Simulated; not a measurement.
zinc blende GaAs, (001) cell, strained to GaP +2.0% (held in plane at the lattice of GaP strained by +2 %): strain -2.24 and -2.24 % in plane, +1.79 % along the normal after relaxing.

```yaml
crystal:
  lattice:
    - [3.97177, 0.00000, 0.00000]
    - [0.00000, 3.97177, 0.00000]
    - [0.00000, 0.00000, 5.84838]
  atoms:
    - { symbol: Ga, position: [0.00000, 0.00000, 0.00000] }
    - { symbol: As, position: [0.50000, 0.00000, 0.25000] }
    - { symbol: Ga, position: [0.50000, 0.50000, 0.50000] }
    - { symbol: As, position: [0.00000, 0.50000, 0.75000] }
```

Methods: PBE (plane waves to 420 eV, PAW); r2SCAN (plane waves to 500 eV, PAW); PBE with spin-orbit coupling (plane waves to 420 eV, PAW); HSE06 (plane waves to 420 eV, PAW); HSE06 with spin-orbit coupling (plane waves to 420 eV, PAW). Geometries and values that name no level are of the first. Values not marked SOC have no spin–orbit coupling; PBE gaps are too small against experiment. Its k-point mesh 8×8×5, Fermi–Dirac width 0.01 eV. HSE06 ran on meshes of its own (5×5×4, 4×4×3); its edges and gaps are taken over the mesh and over extra points off it, mostly where PBE has its edges.

All levels ran on one geometry.

| level | mesh | gap (eV) | valence edge over the mean potential (eV) | conduction edge (eV) |
|---|---|---|---|---|
| PBE | 8×8×5 | 0.27 | 1.86 | 2.13 |
| r2SCAN | 8×8×5 | 0.75 | 1.62 | 2.37 |
| HSE06 | 5×5×4 | ___ | ___ | ___ |
| PBE+SOC | 8×8×5 | 0.16 | 1.97 | 2.13 |
| HSE06+SOC | 4×4×3 | ___ | ___ | ___ |

Question: What belongs in the gaps?

Answer: 
- HSE06, gap (eV): 1.14
- HSE06, valence edge over the mean potential (eV): 1.46
- HSE06, conduction edge (eV): 2.60
- HSE06+SOC, gap (eV): 1.04
- HSE06+SOC, valence edge over the mean potential (eV): 1.58
- HSE06+SOC, conduction edge (eV): 2.62
